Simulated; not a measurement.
## SnTe2 (model structure, started from the CdCl2 type, R-3m, No. 166, 3 atoms in the cell): bulk modulus B0 by level of theory

No measured value is used here. The structure is layered, and no dispersion correction was added. The layers repeat every 6.08 Å (LDA), 6.23 Å (PBE), 6.12 Å (PBEsol) and 7.14 Å (r²SCAN), so r²SCAN relaxed to a much more open gap between layers than the others.

```csv
level (code),value (GPa),cell (Å³/atom)
LDA,47.9,29.60
PBE,33.6,32.31
PBEsol,44.1,30.30
r²SCAN,…,35.05
```

Question: What belongs in the gaps?

Answer: 
- r²SCAN, value (GPa): 10.0

With r²SCAN the change in volume is taken up almost wholly by the soft gap between layers, so this value is not for the same bonding as the other three.

LDA, PBE, PBEsol, r²SCAN: the bulk modulus is −V dP/dV from two relaxed cells at ±2 % in volume. Each level is taken at its own relaxed cell. Cutoffs differ between the levels. The program's density-functional and Hartree–Fock values are scalar-relativistic unless marked +SOC, with PAW data made under PBE.

A model structure was made by putting elements into a prototype or built by hand; it is no filed structure, need not be a known phase, and can be a saddle point held by its symmetry.
